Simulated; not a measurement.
# What pressure 0.3 GPa does to HgTe

The reference is HgTe in the zinc blende structure (space group F-43m, No. 216; a = 6.510 Å).

Modification: a hydrostatic pressure of 0.3 GPa.

Level of theory: PBEsol (plane waves to 420 eV, PAW, no spin-orbit coupling). Γ-centred 9×9×9 mesh, Fermi–Dirac width 0.05 eV.

| quantity | base | changed | shift |
|---|---|---|---|
| volume per atom | 34.48 Å³ | 34.24 Å³ | -0.24 Å³ |
| density | 7.90 g/cm³ | 7.96 g/cm³ | +0.06 g/cm³ |
| lattice parameter a | 12.302 bohr | 12.273 bohr | -0.0285 bohr |
| shortest interatomic distance | 5.327 bohr | 5.314 bohr | -0.0123 bohr |
| enthalpy H = E + PV relative to the base's energy | – | +0.06 eV/atom | – |
| band gap | zero | zero | – |

Final structure:

```
CELL_PARAMETERS angstrom
      0.00000     3.24735     3.24735
      3.24735     0.00000     3.24735
      3.24735     3.24735     0.00000
ATOMIC_POSITIONS crystal
  Te 0.75000 0.75000 0.75000
  Hg 0.00000 0.00000 0.00000
```

Cost of the whole job for the changed cell (relaxation, final SCF and bands): roughly 40 core-seconds.

With Hg and Te present, leaving out spin-orbit coupling can change the band edges. Load acts through the strain it causes; cell and atoms are relaxed under it. Stability against distortions was not tested. The final runs are not spin-polarised. The zero gap is a property of the material: zinc blende HgTe is a semimetal, whose filled and empty bands touch at Γ by symmetry.

The program is a first-principles code.
